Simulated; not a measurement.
## AlP: alloy series

Start from AlP in the zinc blende structure (space group F-43m, No. 216; a = 5.4786 Å).

The other end (x = 1) is BP in the zinc blende structure (space group F-43m, No. 216): 11.67 Å³/atom, gap 1.41 eV.

B replaces a fraction x of Al; each row is one arrangement (x, atoms in the cell, starting space group or random), fully relaxed.

All numbers come from an electronic-structure code, r2SCAN, PAW, cutoff 500 eV, spin-orbit coupling left out.

Before the change:

| Property | Result |
|---|---|
| Band gap | 1.93 eV |

### Question
The aim is a band gap between 0.86 eV and 0.94 eV. Which of these changes reaches it?
A) x(B) = 0.25, 8 atoms, Amm2
B) x(B) = 0.5, 4 atoms, R3m
C) x(B) = 0.75, 8 atoms, P-43m
D) x(B) = 0.5, 8 atoms, Pmn2_1

### Answer
B, x(B) = 0.5, 4 atoms, R3m. It gives 0.90 eV; x(B) = 0.25, 8 atoms, Amm2 gives 1.27 eV; x(B) = 0.75, 8 atoms, P-43m gives 1.19 eV; x(B) = 0.5, 8 atoms, Pmn2_1 gives 0.79 eV. Changes not listed may reach it too

Each cell is one ordered arrangement of few atoms, which overstates ordering effects compared with a random alloy. Whether these cells are dynamically stable was not tested.
